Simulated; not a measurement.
A one-dimensional Au body, 14 atoms a period, off equilibrium:

```
CELL_PARAMETERS angstrom
     16.50000     0.00000     0.00000
      0.00000    16.50000     0.00000
      0.00000     0.00000     5.35000
ATOMIC_POSITIONS crystal
  Au 0.66485 0.50000 0.00000
  Au 0.58242 0.64276 0.00000
  Au 0.41758 0.64276 0.00000
  Au 0.33515 0.50000 0.00000
  Au 0.41758 0.35724 0.00000
  Au 0.58242 0.35724 0.00000
  Au 0.64276 0.58242 0.50000
  Au 0.50000 0.66485 0.50000
  Au 0.35724 0.58242 0.50000
  Au 0.35724 0.41758 0.50000
  Au 0.50000 0.33515 0.50000
  Au 0.64276 0.41758 0.50000
  Au 0.50000 0.50000 0.25000
  Au 0.50000 0.50000 0.75000
```

Method: PBE (plane waves to 420 eV, PAW). Mesh 1×1×12. No spin polarisation. Isolated but for its images some 11 Å away. A hypothetical model. Values not marked SOC lack spin–orbit coupling. Fermi–Dirac width 0.05 eV.

### Question
What forces act on the atoms (eV/Å, in the order given)?

### Answer
```json
[
 {"atom": "Au1", "Fx": "0.111", "Fy": "0.000", "Fz": "0.000"},
 {"atom": "Au2", "Fx": "0.055", "Fy": "0.096", "Fz": "0.000"},
 {"atom": "Au3", "Fx": "-0.055", "Fy": "0.096", "Fz": "0.000"},
 {"atom": "Au4", "Fx": "-0.111", "Fy": "0.000", "Fz": "0.000"},
 {"atom": "Au5", "Fx": "-0.055", "Fy": "-0.096", "Fz": "0.000"},
 {"atom": "Au6", "Fx": "0.055", "Fy": "-0.096", "Fz": "0.000"},
 {"atom": "Au7", "Fx": "0.096", "Fy": "0.055", "Fz": "0.000"},
 {"atom": "Au8", "Fx": "0.000", "Fy": "0.111", "Fz": "0.000"},
 {"atom": "Au9", "Fx": "-0.096", "Fy": "0.055", "Fz": "0.000"},
 {"atom": "Au10", "Fx": "-0.096", "Fy": "-0.055", "Fz": "0.000"},
 {"atom": "Au11", "Fx": "0.000", "Fy": "-0.111", "Fz": "0.000"},
 {"atom": "Au12", "Fx": "0.096", "Fy": "-0.055", "Fz": "0.000"},
 {"atom": "Au13", "Fx": "0.000", "Fy": "0.000", "Fz": "0.000"},
 {"atom": "Au14", "Fx": "0.000", "Fy": "0.000", "Fz": "0.000"}
]
```
